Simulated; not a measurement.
The reference is SrTe in the rock salt structure (space group Fm-3m, No. 225).

```xyz
2
Lattice="0.0000 3.3595 3.3595 3.3595 0.0000 3.3595 3.3595 3.3595 0.0000" Properties=species:S:1:pos:R:3 pbc="T T T"
Sr     0.0000     0.0000     0.0000
Te     3.3595     3.3595     3.3595
```

Cartesian axes are those of the cell as printed.

Calculations: PBE, PAW, 420 eV (no SOC).

Base values:

| Property | Value |
|---|---|
| Valley order | X along ⟨100⟩ 1.78 eV; Γ 2.75 eV |

Perturbation: tensile biaxial strain of 0.42 % in the plane normal to [111], as in epitaxy on a mismatched substrate; the out-of-plane cell vector and the atoms relax.

Question: Estimate the effect on the valley order.

Answer: The valley order (the lowest conduction-band minima on the path, energy above the VBM, named in the base's zone) goes from X along ⟨100⟩ 1.78 eV; Γ 2.75 eV to X along [001] 1.77 eV; Γ 2.70 eV.

Question: What does the calculation give for the hole mass after the change?

Answer: The hole mass comes out as 0.18 mₑ along k, 0.64 mₑ across (at Γ).

Spin-orbit coupling, missing from the scalar runs, can matter with Te. The levels and masses belong to the bands next to the band gap. Effective masses come from finite differences of ±0.01 Å⁻¹. Along k means along the line from Γ to the band edge. Whether these cells are dynamically stable was not tested.
